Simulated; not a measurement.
By hand: energy of one form of Si(CN2)2 over another

Subject: the energy of one form of Si(CN2)2 over another. The value is E(A) − E(B), in meV per atom.

A: Si(CN2)2 (spinel, Fd-3m), 14 atoms in the cell; this is a structure built by hand that this text hasn't matched to a measured one.
```
CELL_PARAMETERS angstrom
      0.00000     3.62758     3.62758
      3.62758     0.00000     3.62758
      3.62758     3.62758     0.00000
ATOMIC_POSITIONS crystal
  C  0.12500 0.12500 0.12500
  C  0.12500 0.62500 0.12500
  C  0.12500 0.12500 0.62500
  C  0.62500 0.12500 0.12500
  Si 0.75000 0.75000 0.75000
  Si 0.50000 0.50000 0.50000
  N  0.36129 0.36129 0.36129
  N  0.36129 0.91614 0.36129
  N  0.36129 0.36129 0.91614
  N  0.91614 0.36129 0.36129
  N  0.88871 0.88871 0.88871
  N  0.88871 0.33386 0.88871
  N  0.88871 0.88871 0.33386
  N  0.33386 0.88871 0.88871
```

B: Si(CN2)2 (Pn-3m), 14 atoms in the cell; this is a cell whose start was taken from, or built on, an entry of a structure database, and that this text hasn't matched to a measured one.
```yaml
crystal:
  lattice:
    - [6.68481, 0.00000, 0.00000]
    - [0.00000, 6.68481, 0.00000]
    - [0.00000, 0.00000, 6.68481]
  atoms:
    - { symbol: Si, position: [0.50000, 0.50000, 0.50000] }
    - { symbol: Si, position: [0.00000, 0.00000, 0.00000] }
    - { symbol: C, position: [0.75000, 0.25000, 0.25000] }
    - { symbol: C, position: [0.25000, 0.25000, 0.75000] }
    - { symbol: C, position: [0.25000, 0.75000, 0.25000] }
    - { symbol: C, position: [0.75000, 0.75000, 0.75000] }
    - { symbol: N, position: [0.14561, 0.85439, 0.14561] }
    - { symbol: N, position: [0.64561, 0.64561, 0.64561] }
    - { symbol: N, position: [0.85439, 0.14561, 0.14561] }
    - { symbol: N, position: [0.35439, 0.35439, 0.64561] }
    - { symbol: N, position: [0.14561, 0.14561, 0.85439] }
    - { symbol: N, position: [0.64561, 0.35439, 0.35439] }
    - { symbol: N, position: [0.85439, 0.85439, 0.85439] }
    - { symbol: N, position: [0.35439, 0.64561, 0.35439] }
```

Method: PAW, neutral cells at 0 K with nuclei at rest, on structures from PBE. The program runs with its default PAW set. Other levels take these structures. The lattices are those relaxed with PBE, so at other levels the solids can be strained. A dispersion term (D3(BJ), or D4 for r2SCAN) was computed beside these levels and is taken off wherever the name lacks it. No phonons were computed, so the higher form may be unstable once its symmetry is let go.

Total energies of the cells in eV, at zero smearing width. They compare only within one column; the weights balance every element.

```json
[
 {"cell": "A: Si(CN2)2 (spinel)", "atoms": "14", "weight": "+1", "r2SCAN": "-5345.08869"},
 {"cell": "B: Si(CN2)2 (Pn-3m)", "atoms": "14", "weight": "−1", "r2SCAN": "-5366.21988"}
]
```

r2SCAN: (-5345.08869) − (-5366.21988) = 21.131 eV; dividing by 14 atoms gives 1509 meV/atom.

What follows from the r2SCAN value: Against the thermal energy at 300 K, k_BT = 25.9 meV, the difference of 1509.4 meV per atom is 58 k_BT. To turn the order at 1000 K, where k_BT = 86.2 meV, the higher one would need 18 k_B per atom more entropy.
